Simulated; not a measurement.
# fcc Au (0 0 1) on tetragonal BaTiO3 (1 0 0) (film strained to the substrate, started from cuts of the bulks and a machine-learned relaxation; slabs Ba3Ti4O11 and Au12, which can lie off the formulas)

A periodic stack without vacuum, fcc Au (0 0 1) on tetragonal BaTiO3 (1 0 0) (film strained to the substrate, started from cuts of the bulks and a machine-learned relaxation; slabs Ba3Ti4O11 and Au12, which can lie off the formulas): substrate slab Ba3Ti4O11, film Au12, surface cells [[0, 1], [-1, 0]] and [[0, -1], [2, 1]], film strained by -4.1 and +1.1 %, outermost planes OTi/OTi and Au/Au as cut, which need not be the usual terminations and can put a slab off its formula.

The start was prepared with a machine-learned potential, and the result is one local minimum, with the in-plane cell held and forces under 0.04 eV/Å; the film can end far from its bulk form.

These are PBE (plane waves to 420 eV, PAW) values and carry that method's errors. Scalar-relativistic, without spin–orbit coupling; the runs are not spin-polarised; PBE gaps are too small against experiment. Its k-point mesh 7×8×1, Fermi–Dirac width 0.05 eV.

| Quantity | Value |
|---|---|
| interface area | 16.7 Å² |
| period | 27.65 Å |
| heights between the nearest atoms of the two slabs at the two interfaces | 2.55 and 2.55 Å |
| Au–Ti contacts across the interfaces within 1.22 times the sum of covalent radii | 8, mean 3.33 Å |

```
CELL_PARAMETERS angstrom
      4.20167     0.00030     0.07390
      0.00030     3.98558    -0.03353
     -0.54345    -1.57228    27.65954
ATOMIC_POSITIONS crystal
  Ba 0.02426 0.98264 0.11679
  Ti 0.54356 0.44057 0.05001
  O  0.96691 0.45908 0.04970
  O  0.49458 0.49491 0.11889
  O  0.49148 0.97020 0.04775
  Ba 0.02813 0.05543 0.26333
  Ti 0.54499 0.50817 0.19173
  O  0.97481 0.52341 0.19143
  O  0.49736 0.55539 0.26338
  O  0.49497 0.03064 0.19124
  Ba 0.02706 0.12781 0.40990
  Ti 0.54628 0.60248 0.33487
  O  0.97609 0.58702 0.33533
  O  0.49735 0.61585 0.40787
  O  0.49625 0.08001 0.33555
  Ti 0.54784 0.66956 0.47666
  O  0.97125 0.65120 0.47713
  O  0.49559 0.14055 0.47907
  Au 0.01256 0.25117 0.64814
  Au 0.51357 0.75179 0.64715
  Au 0.51476 0.22256 0.57135
  Au 0.01853 0.71908 0.57202
  Au 0.01056 0.32100 0.80199
  Au 0.51042 0.82078 0.80198
  Au 0.51090 0.28589 0.72477
  Au 0.01096 0.78566 0.72478
  Au 0.01807 0.38726 0.95476
  Au 0.51417 0.88383 0.95538
  Au 0.51239 0.35460 0.87960
  Au 0.01131 0.85517 0.87861
```
